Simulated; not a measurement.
The reference is BAs in the zinc blende structure (space group F-43m, No. 216).

```yaml
crystal:
  lattice:
    - [0.00000, 2.38395, 2.38395]
    - [2.38395, 0.00000, 2.38395]
    - [2.38395, 2.38395, 0.00000]
  atoms:
    - { symbol: B, position: [0.00000, 0.00000, 0.00000] }
    - { symbol: As, position: [0.25000, 0.25000, 0.25000] }
```

Cartesian axes are those of the cell as printed.

The values are results of DFT with PBEsol, PAW potentials and a 420 eV plane-wave cutoff, no spin-orbit coupling, not measurements.

Base values:

The band gap is 1.08 eV and the pressure is 0.00 GPa. The shortest interatomic distance is 2.065 Å.

Now apply this change: a pure shear with ε_xy = ε_yx = 0.0171, atoms relaxed at fixed cell.

Q: How does this affect the band gap?

A: The band gap decreases by 0.267 eV to 0.82 eV.

Q: What happens to the pressure?

A: The pressure (mean of the normal stresses, compression positive) goes from zero to 0.12 GPa.

Q: What happens to the shortest interatomic distance?

A: The shortest interatomic distance drops by 0.0145 Å, from 2.065 Å to 2.050 Å.

The cells carry an imposed strain or load. Gaps are Kohn–Sham eigenvalue differences; semilocal functionals usually give less than the measured gap. No phonon test of stability was made.
